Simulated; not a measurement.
Input:

```
HgS
1.0
    0.00000     2.84963     3.14438
    2.84963     0.00000     3.14438
    2.84963     2.84963     0.00000
Hg S
1 1
Direct
  0.00000   0.00000   0.00000
  0.25000   0.25000   0.25000
```

Calculation: PBEsol, rigid bands (plane waves, PAW, scalar-relativistic). Condition of this run: uniaxial stress zz = -2 GPa (compression positive) (the target of the relaxation). Cell: cell and atoms relaxed with PBEsol, then loaded as said.

Question: Is this a good metal at this level?

Answer: No. No gap is resolved, and few carriers conduct, as in a semimetal or a zero-gap semiconductor. N(E_F) = 0.0190 states/eV a cell at 300 K and the Drude plasma energy along the best axis is 0.30 eV, against 9 to 13 eV for Cu, Ag and Al at such levels.

Spin-orbit coupling is left out; it can open or close a small gap.
